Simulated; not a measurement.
**How far to go with the plane-wave cutoff: CoPtO₂ (R3m, 4 atoms in the cell)**

```xyz
4
Lattice="1.4052 0.8113 5.9097 -1.4052 0.8113 5.9097 0.0000 -1.6226 5.9097" Properties=species:S:1:pos:R:3 pbc="T T T"
Co     0.0000     0.0000     8.9145
Pt     0.0000     0.0000     0.0000
O      0.0000     0.0000    15.7391
O      0.0000     0.0000     1.9899
```

Level of theory: PBE (plane waves, PAW).

Base settings: basis.ecutwfc = 420 eV; kpoints.mp_grid.grid = 10 10 10; hamiltonian.xc = pbe; hamiltonian.pseudopotentials = {kind: paw} (the program's default PAW files); scf.occupations.method = gaussian; scf.occupations.width = 0.1 eV.

The second cell is the first with its lattice scaled by 0.98.

The mesh stays at the base's, so the ladder's end is converged at best in this setting alone.

The first pressure column holds the program's estimate of the finite-basis (Pulay) stress, which hides part of the cutoff error; the other is without it.

Only quantities that move along the ladder and can be compared are tabulated.

The count of work is k-points × plane waves × bands × iterations; it is no time. 

The starting cell comes from a database of computed structures (which also holds hypothetical and non-ambient phases and stackings), without a prior relaxation at this level. Its lattice was rescaled by up to half a per cent. One atom was moved a little off its site on purpose. Spin polarisation is off; with an odd number of electrons in the cell that forces a metal, and a magnetic state may lie lower. In the base run, with a pressure of about 11 GPa the cell is away from its equilibrium volume at this level. In the base run, forces exceed 1 eV/Å.

| basis.ecutwfc | free energy less the last step's (meV/atom) | energy of the compressed cell less the first (meV/atom) | pressure (GPa) | pressure without the Pulay estimate (GPa) | largest difference of a force vector from the last step's (eV/Å) | count of work / last |
|---|---|---|---|---|---|---|
| 145 eV | 59137.94 | 329.17 | -4.29 | -2556.19 | 4.574 | 0.082 |
| 170 eV | 28018.21 | 354.44 | 101.08 | -1449.31 | 5.147 | 0.10 |
| 190 eV | 14896.90 | 340.98 | 65.09 | -888.06 | 4.550 | 0.12 |
| 210 eV | 7850.27 | 134.58 | 31.95 | -531.58 | 2.781 | 0.13 |
| 230 eV | 4124.54 | 102.65 | 7.36 | -312.41 | 0.901 | 0.14 |
| 250 eV | 2184.70 | 43.40 | 3.23 | -182.31 | 0.371 | 0.16 |
| 295 eV | 492.58 | 64.30 | 7.79 | -44.81 | 0.164 | 0.17 |
| 335 eV | 120.71 | 72.42 | 10.10 | -5.55 | 0.039 | 0.19 |
| 380 eV | 22.08 | 75.42 | 10.73 | 7.41 | 0.005 | 0.24 |
| 420 eV | 5.80 | 75.36 | 10.70 | 9.97 | 0.003 | 0.27 |
| 460 eV | 2.52 | 75.36 | 10.69 | 10.52 | 0.002 | 0.27 |
| 505 eV | 1.66 | 75.35 | 10.69 | 10.64 | 0.001 | 0.31 |
| 565 eV | 1.22 | 75.31 | 10.68 | 10.64 | 0.001 | 0.42 |
| 630 eV | 0.84 | 75.28 | 10.68 | 10.65 | 0.000 | 0.49 |
| 735 eV | 0.56 | 75.27 | 10.68 | 10.66 | 0.000 | 0.62 |
| 840 eV | 0.32 | 75.27 | 10.67 | 10.65 | 0.000 | 0.76 |
| 1010 eV | 0.00 | 75.26 | 10.67 | 10.66 | 0.000 | 1.0 |

Coarsest basis.ecutwfc that holds the energy of the compressed cell less the first within 0.5 meV/atom of the last step, with all finer ones: 380 eV, at 0.24 of the last step's count of work; the step before is off by 2.8 meV/atom.

Coarsest basis.ecutwfc that holds the pressure within 1 GPa of the last step, with all finer ones: 335 eV, at 0.19 of the last step's count of work; the step before is off by 2.9 GPa.

Coarsest basis.ecutwfc that holds the pressure without the Pulay estimate within 1 GPa of the last step, with all finer ones: 420 eV, at 0.27 of the last step's count of work; the step before is off by 3.3 GPa.

The energy difference between the two cells stays within 1 meV/atom of the last step's from 380 eV on, the total only from 630 eV on: much of the error is common to both cells and cancels.

At the lowest cutoff the pressure without the Pulay estimate lies 2570 GPa under the last step's, the usual sign of Pulay stress in an incomplete plane-wave basis.

Keys are those of the program.
